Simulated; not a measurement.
Base system: BAs in the zinc blende structure (space group F-43m, No. 216; a = 4.7679 Å).

The values are results of plane-wave PAW DFT at the PBEsol level (unnamed code 420 eV), scalar-relativistic without spin-orbit coupling, not measurements.

For the base:

| Property | Result |
|---|---|
| Pressure | 0.00 GPa |
| Hole masses (three degenerate bands, along [100]) | 0.22, 0.23, 0.23 mₑ (at Γ) |

Perturbation: an isotropic linear strain of +0.50 %; the atoms relax in the strained cell.

Task: How does this affect the pressure, energy relative to the base and hole mass?

Result: The pressure goes from zero to -2.04 GPa; the energy goes up by 1.3 meV/atom; the hole masses (degenerate bands, along [100]) stay at 0.22, 0.23, 0.23 mₑ (at Γ) to two decimals.

The levels and masses belong to the bands next to the band gap. Masses are band curvatures over ±0.01 Å⁻¹ around the edge. Whether these cells are dynamically stable was not tested.
